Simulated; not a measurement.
The parent structure is WSe₂ in the 2H-MoS2 type structure (space group P6_3/mmc, No. 194; a = 3.2791 Å, c = 12.7861 Å; layered, stacked along the Cartesian z axis). Axes: x lies along a and z along c of the hexagonal cell.

Computed with PBE-D3(BJ) (PAW; 420 eV plane waves; without spin-orbit coupling).

Strains are applied to the cell and any free atomic positions relax; under biaxial strain the out-of-plane vector relaxes too.

One change was made to it. Results:

| quantity | base | after |
|---|---|---|
| band gap | 0.87 eV | 1.00 eV |
| gap character | indirect, Γ → K–Γ (47 % along) | indirect, Γ → K |

### Question
What was done to the base?
(A) uniaxial strain ε_yy = −4.99 %
(B) isotropic strain +2.61 %
(C) biaxial strain +0.92 %, plane normal [001], relaxed out of plane

### Answer
B, isotropic strain +2.61 %. For comparison, the band gap in the other runs: uniaxial strain ε_yy = −4.99 % gives 0.89 eV; biaxial strain +0.92 %, plane normal [001], relaxed out of plane gives 0.86 eV.

Spin-orbit coupling, missing from the scalar runs, can matter with W. Stability against distortions was not tested. k-point labels follow each cell's own Brillouin zone.
